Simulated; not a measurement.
# Amorphous carbon, 512 atoms, cooled at 50 K/ps under 3 GPa

Prepared with Erhart-Albe potential (SiC_Erhart-Albe.tersoff) in LAMMPS: heated to 4700 K at 1.8 g/cm3, cooled to 500 K at 50 K/ps under 3 GPa, released and minimised. Geometry as solved with PBE, support functions at accuracy medium on the grid of 420 eV run with the unnamed code.

Geometry partly relaxed: the largest remaining force component is 1.400 eV/Å.

```xyz
512
Lattice="16.66 0.00 0.00 0.00 16.66 0.00 0.00 0.00 16.66" Properties=species:S:1:pos:R:3 pbc="T T T"
C      1.48    15.07    15.05
C     17.15    16.93     3.52
C     17.26     1.66     3.25
C      1.36     5.67     3.72
C      3.20    16.72     4.20
C     16.99    16.77     5.95
C     12.83     2.31    15.40
C      5.34    16.11     6.54
C     16.30    16.42     4.61
C      0.64     1.43     6.25
C      3.46     1.82     6.12
C      3.11     5.52     8.73
C     14.29     0.63     5.77
C     14.94     1.28     6.82
C      1.40     1.66     7.46
C     15.57     5.92     8.84
C     16.48     3.06     8.99
C      1.06     2.45     8.57
C      2.32     2.82     9.33
C     16.81     3.55    12.91
C      2.87    15.65     8.78
C      7.45    16.89    10.98
C     15.17     2.33    11.01
C     17.16     4.55     4.12
C      5.21     1.19    13.08
C      4.49     1.86    11.89
C      1.90     2.12     2.71
C      2.60     5.15     1.48
C      4.94     6.50     0.92
C      2.93     2.50     3.71
C     16.63    16.12    13.16
C      2.28     1.99     1.41
C     17.13     5.52    15.52
C     16.85     7.81     1.51
C      4.13     7.10    15.24
C      2.86     7.67     4.19
C      1.45     7.36     2.14
C      3.59     8.96     2.23
C     16.43    11.66     5.53
C     14.88    12.49     3.32
C      0.60     4.02     5.44
C      1.67     6.18     8.39
C      2.56     8.10     2.89
C      4.77     5.19    11.20
C      0.98     7.42     8.61
C      2.56     3.19    10.77
C      1.33     4.82     6.36
C     16.05     9.53     9.62
C     17.05     3.82    11.44
C      1.79     4.43    11.16
C     16.19     7.20     8.87
C      1.43     8.88     8.49
C     15.22     6.44    14.28
C      3.87     4.37     2.03
C     14.85    10.05    13.07
C      2.37     5.73    11.22
C     13.41     4.76    13.37
C     16.63     6.54    14.77
C      5.26     7.01    13.05
C      2.63     5.85    14.27
C      4.93     5.57     2.02
C      4.03     6.31    16.51
C      2.20     6.44     4.66
C      1.29     9.15    16.34
C      1.19    11.56    15.65
C      3.30    14.34    17.02
C      2.75    13.33     3.59
C      4.24     0.64     1.95
C      1.62    12.20     1.52
C      3.06     4.01     8.76
C     13.78    12.04     2.26
C      3.43    12.20     4.37
C     16.22    11.88     3.01
C      2.15    12.54    11.23
C      2.53    14.57     1.49
C      2.07    13.10     8.17
C     16.97     9.94     8.53
C      2.84    11.84    10.09
C      2.54    13.80    10.51
C     17.16    11.93     6.75
C     15.79    10.28    10.76
C     15.46     8.24     9.53
C     16.68    11.19     8.00
C      5.51    12.72     8.68
C      2.04     8.31    11.82
C      3.06    10.87    12.47
C     14.25     7.99    10.27
C      0.73    12.70    13.31
C      1.92     8.25    15.48
C      1.23     9.24    12.60
C      3.12    12.46    12.52
C      4.15    11.92    16.14
C      1.70    10.60    12.42
C      1.66    10.93     3.70
C      0.97     7.61    14.34
C      2.15    10.94     2.22
C     13.86    14.15    14.01
C      2.07    15.99     1.80
C      1.57    16.61    17.13
C      3.17    16.62     2.65
C      4.26    15.33    16.47
C      7.24     0.44     3.72
C      2.24    13.37     2.30
C     15.64    12.03     8.76
C     14.21    11.92     4.56
C      3.95    15.83     6.42
C      1.22    13.16     7.05
C      2.39    14.44     4.52
C      2.08    14.33     9.13
C      3.28    15.58     5.06
C     14.93    11.69     5.72
C     13.06    12.69     9.00
C     14.36    12.17     8.28
C      0.91    14.48     6.43
C     16.34    14.67     4.36
C      2.85     1.14     7.41
C      4.07    11.17    10.37
C      4.35    13.23    12.04
C      3.05    16.28     7.53
C      3.20     2.35    11.94
C      2.17    13.16    13.58
C      2.24    17.22    13.92
C      3.78    14.22    11.09
C      5.23    15.60    14.24
C      3.46    10.56    16.54
C      3.08    13.07    16.23
C     16.43    15.02    17.12
C      0.91    15.50    16.36
C      3.24     1.45     4.71
C      4.35     4.17     5.72
C      4.72     4.04     4.32
C      5.93     2.89     1.42
C      6.94    17.04     2.26
C      7.94     0.64     1.19
C      9.00     1.29     5.34
C      9.85     6.02     9.61
C      6.22    15.41     5.59
C      4.08     3.17     8.03
C      5.72     4.17    10.95
C      6.98     4.46     5.03
C      5.09     1.75    10.48
C      4.04     1.04     9.62
C      3.95     3.06     6.51
C      3.43     1.88     8.62
C      6.02    13.64     9.61
C      6.08    16.36     9.04
C      6.05     0.47    10.50
C      3.73     5.09    13.69
C      5.36     3.48    13.99
C      5.88     2.03    14.21
C      1.15     2.92    13.59
C      3.87     1.71    15.33
C      5.49    16.08    11.48
C      4.49     3.09     1.42
C      5.33     1.93    15.66
C      8.16     3.42     2.62
C      8.86     4.58     1.98
C     11.30     2.74     2.54
C      1.51     2.82    15.02
C      3.76     5.41     6.35
C      4.17     5.72     7.62
C      5.51     6.21     7.82
C      5.02     8.42     2.33
C      8.81     5.98     2.25
C      5.95     5.68     2.97
C      7.32     8.36     5.92
C      5.52     7.10     8.88
C      6.14     9.25     5.74
C      9.77     6.74     8.41
C      6.62     6.00     6.85
C      7.50     7.04     6.32
C      9.46     7.08     4.60
C      6.67     4.57     6.38
C      5.59     3.09     9.92
C      3.71     5.94    10.36
C      3.19    10.64     7.99
C      3.61    16.36     9.84
C      3.01     8.86    10.97
C      6.18     8.56    14.59
C      5.91     8.02    12.17
C      2.39     2.13    13.25
C      1.81     6.71    13.45
C      1.93     6.86    12.07
C      5.53     9.56    15.26
C      3.06     2.76    14.64
C      2.82     5.58    16.72
C      5.49     7.22    14.53
C      7.10     5.29    14.40
C      6.62     6.37    15.16
C      6.80     8.24    17.08
C      4.02     3.83    14.20
C      5.68     7.82     1.11
C      5.69     8.01     3.50
C      5.18     8.55     4.78
C      8.72    11.50    15.96
C      8.50    10.53    17.00
C      6.84    10.57     5.28
C      9.54     8.62     4.43
C      3.80     8.65     4.97
C      3.44    10.01     5.52
C      4.28     7.27     9.70
C      3.46     8.39     9.66
C      2.80    10.98     4.66
C      6.11    11.67     4.87
C      9.50     8.22     8.20
C      8.96     8.90     9.47
C      2.62    11.88     8.66
C      4.22    10.60     6.79
C      2.78     9.30     8.60
C      3.93    10.00    11.48
C      6.28    10.00    10.75
C     12.21    11.91    10.10
C      5.43     9.21    11.62
C      8.02    10.76    12.38
C      5.93    13.00    14.73
C      6.34    12.41    13.40
C      3.35     8.33    15.36
C      4.16     9.45    15.73
C      9.96     9.60    14.37
C      7.24    10.84    11.15
C      7.64     8.54    14.25
C      7.75    10.95    14.88
C      6.41    10.65    15.75
C      7.42    11.49    13.50
C      3.41    17.16    14.84
C      7.51     1.27    16.63
C      5.61    16.63     1.73
C      6.24     2.08    16.77
C      5.67    14.69    16.45
C      8.05    14.77     4.09
C      5.43    15.71    17.33
C      3.71     3.66     3.45
C      7.07    15.81     4.56
C      5.51     3.37     8.48
C      6.53     3.56     7.53
C      8.82     2.41     3.28
C      6.61     8.11     8.91
C      7.58    14.71     8.16
C      5.51    12.96     7.21
C      6.39    14.94     8.98
C      4.78    12.05     6.45
C      5.07    11.41     9.36
C      4.28    15.49    10.82
C      6.20    16.86     7.66
C     11.25    11.49     9.23
C      7.78    14.24     6.91
C      6.96    15.66    11.47
C      5.33    16.48    12.98
C      5.49    11.94    15.74
C      5.87    14.35    15.04
C     10.77    16.91    12.47
C      8.15     1.21    15.33
C     11.80    12.52    11.40
C     11.47    14.79    13.72
C      4.22    15.99    15.10
C      3.76     1.89     1.36
C      9.95    16.00    15.64
C      9.34    17.09    14.88
C     10.96     2.07    13.92
C     13.39    17.21     2.14
C      8.28    12.44     3.43
C     14.90     1.04    15.66
C     10.13     0.91    13.64
C      8.16     1.44     4.19
C     10.28     1.93     3.33
C     12.81     2.96     2.78
C     11.05    16.74     4.66
C     12.95     5.40     3.63
C     13.71    15.85     2.80
C     13.32     1.03     8.42
C     10.57     1.51     4.84
C     11.50    16.04     8.08
C      7.35     1.06     7.22
C      8.61     2.85    11.08
C      8.39     2.95     8.67
C     11.89     2.90     6.93
C      9.43     1.61    11.06
C     11.73     1.45    10.21
C      8.86     3.54     9.79
C      6.61     4.01    12.06
C      7.43     1.95    14.27
C      8.16     2.74    13.44
C      7.75     3.18    12.10
C     14.19     3.33    13.18
C     11.75    14.88    11.37
C     13.60    16.22    10.36
C     10.97     3.46     1.37
C      9.87     4.22     1.12
C      6.68     3.40     2.52
C      8.22     6.61     3.51
C      9.33     5.89    15.31
C     10.31     7.89     1.29
C     13.45     9.39    15.93
C     14.21     8.70     0.68
C      6.77     6.86     3.36
C     13.45     8.16     2.90
C      6.10     4.35     3.80
C     10.72     6.16     4.45
C     14.28     7.30    15.09
C     14.53     7.13     2.97
C     10.82     5.00     5.28
C     12.55     4.04     3.84
C      9.76     6.09     7.12
C      9.06     6.96     6.16
C      4.89     5.61    12.77
C     13.37     4.08    11.02
C      7.75     8.01     9.69
C     11.81     6.49    14.45
C      9.96     4.53     9.59
C     12.72     6.37    11.33
C     10.33     7.03    12.00
C      9.63     7.16    13.27
C      9.48     6.72    10.90
C      6.12     4.62    13.35
C      8.49     4.91    14.58
C     10.41     3.32    14.33
C      9.09     3.70    14.09
C     11.37     4.18    14.93
C      7.42     7.59    12.08
C      9.41     6.85     1.12
C      7.39     7.02    16.24
C     10.94     8.28     2.58
C     10.33     9.08    16.99
C      9.68    10.11     1.09
C     12.15     7.68     3.10
C     10.19     9.24     3.38
C      8.67     9.15     5.67
C      8.68    14.53    10.41
C      5.45     9.66     7.05
C      9.17    11.63     4.83
C      9.10    11.43     3.38
C      7.24     9.80    16.92
C     10.25    13.62     6.58
C     10.50    13.89     4.18
C      6.08     9.39     8.30
C      9.92    11.17     9.85
C      9.28     8.38     6.84
C      8.25    10.59     5.46
C     10.41    12.67     5.31
C     12.57    11.87     6.72
C     10.30     6.67    14.46
C      5.88    10.25     9.36
C     10.95    13.67    11.10
C      8.48    15.22     9.16
C      8.21     7.58    13.28
C      8.45     9.61    14.56
C      7.55    14.45    11.25
C     12.31    12.41    12.71
C      8.71     6.59    16.46
C     14.27    11.38    14.86
C     10.34     9.85    12.97
C      9.25    10.11    12.01
C      9.93    12.35    15.88
C     10.13    13.56    15.31
C     12.60    13.71    13.57
C     14.58     0.85    12.61
C      4.78    12.27     5.00
C     11.38    15.29     0.95
C      7.54    13.47     4.03
C      9.51    14.87     3.91
C      9.34    16.82     1.36
C     10.11    16.03    17.11
C      9.34    16.06     6.88
C     10.17    16.18     3.62
C     11.81    14.64     8.38
C     12.56    16.75     7.37
C      9.96    17.09     2.65
C      7.56     2.47     7.74
C      8.09     7.22    10.90
C      6.51    13.06     4.95
C      8.48    17.21     6.46
C      9.21    16.43     9.26
C     10.13    16.43     8.10
C     12.77    14.17     9.27
C      6.46    13.84     6.24
C      8.76    17.20    10.41
C      9.20    14.68     6.56
C      5.73    12.93    12.18
C      6.71    13.23    11.00
C      7.71    12.10    10.64
C     11.19    12.21    16.76
C     13.44    12.77     0.97
C     10.56    14.78    14.90
C     11.37    15.63    12.59
C     13.04    17.20     0.73
C     16.12     4.58    16.02
C     16.27    14.97    12.35
C     15.82     3.42    15.20
C      0.70    16.02     2.44
C     13.59     1.40    16.26
C     15.53     3.89    13.73
C     12.19     3.61    17.25
C     12.64    15.26     3.76
C     16.10     2.46     3.30
C     16.15     3.94     3.21
C     16.61     2.75     5.89
C     14.90     1.66     3.61
C     15.53     2.63     6.73
C     12.79     2.45     8.21
C     11.57     3.87     4.84
C     14.73     0.74     8.15
C      0.85     5.16     7.64
C     16.17     4.84     8.10
C     16.26     3.18    10.45
C     16.36    14.08    10.13
C     14.08     3.03    11.74
C     10.83     1.19    11.31
C     13.95     3.48     8.56
C     12.82    15.01    10.54
C     15.38    16.82    13.48
C     13.81     4.35     9.65
C     14.82     5.28    13.71
C     15.15    13.42    13.84
C      1.48     1.30    17.01
C     13.60     1.92    13.06
C     12.44     1.92    14.03
C     12.20     3.45    15.87
C     15.56     7.25     1.89
C     14.50     6.43    16.46
C      3.14    10.15     1.56
C     15.98     2.06    15.62
C      0.79     2.02    15.92
C     14.58     7.31     0.79
C     14.47     4.31     1.32
C     13.28     3.61     1.47
C     15.15     4.71     2.60
C      1.76     5.89     2.31
C     17.04    11.49     4.13
C     13.63     1.72     2.95
C      2.41     5.68     5.83
C     14.26     5.79     3.22
C     10.48     5.00     6.69
C     11.43     2.59     5.60
C     11.23     4.06     7.49
C     11.00     3.81     8.90
C     14.78     9.80    11.64
C     11.69     2.58     9.29
C     13.74     6.68    10.34
C     11.82     7.37    11.81
C     14.39     5.67     9.59
C     12.95     5.07    11.89
C     12.26     8.71    15.34
C     11.80     9.86    12.52
C      1.98     5.49    15.60
C     15.14     0.98    11.24
C     12.20     5.18    14.27
C     12.74     7.52    14.81
C     12.41     8.73    11.89
C     16.95     8.76    13.60
C     16.78     8.82    17.12
C     10.77     9.09    15.49
C     15.50    14.04    16.72
C     15.42     9.33    16.71
C     13.86     9.30     1.99
C     15.00     5.06    16.75
C     11.20    11.66     2.46
C     11.92     6.40     3.73
C     15.94    11.85     0.52
C     14.18    10.62     1.81
C     14.88    10.77     0.44
C     16.73    11.99     1.73
C     14.02    11.78     6.89
C     12.44    11.81     3.07
C     11.69    14.34     3.33
C      9.09    12.25    10.27
C     13.66    10.92    16.14
C     16.16    12.59    10.09
C     12.58    11.03    13.00
C     13.77     8.90    11.25
C     16.92    11.94    14.55
C      9.42     9.89    10.38
C      1.27    16.21    13.95
C     11.20    13.58     7.59
C     15.66     9.30    13.98
C     15.44    12.29    14.83
C      1.85    12.40    16.70
C     14.86     8.87    15.29
C      1.96    10.49    16.08
C     13.85    10.82    13.65
C     12.57    11.91    16.71
C     10.02    10.57     2.58
C     13.43    14.98    16.27
C     14.03    15.35    15.00
C     14.79    16.55    14.83
C     14.04    13.87    16.99
C     15.34    14.10     3.58
C     12.57    15.84    17.05
C     16.20    15.51     1.81
C     11.39    14.06     1.85
C     11.06    12.76     1.48
C     14.91    15.17     2.62
C     15.03    17.23     4.52
C     12.79    11.80     4.42
C     17.17    15.71     6.96
C     15.35     3.51     7.94
C     15.57    16.56     8.87
C     11.88    11.98     5.50
C     12.24    16.11     4.96
C     13.05    16.62     6.08
C     16.71    15.80     8.36
C      0.92    11.85    11.99
C      1.02    14.41     4.98
C     11.93    12.31     7.99
C     12.84     0.61     9.78
C      9.71    13.54    10.55
C     16.45    11.62    11.01
C     15.82    15.09    11.01
C     15.18    16.35    10.35
C      2.28    13.93    14.74
C     16.26    13.71    13.11
C     15.87    12.80    16.13
C      0.56    14.76     9.17
```
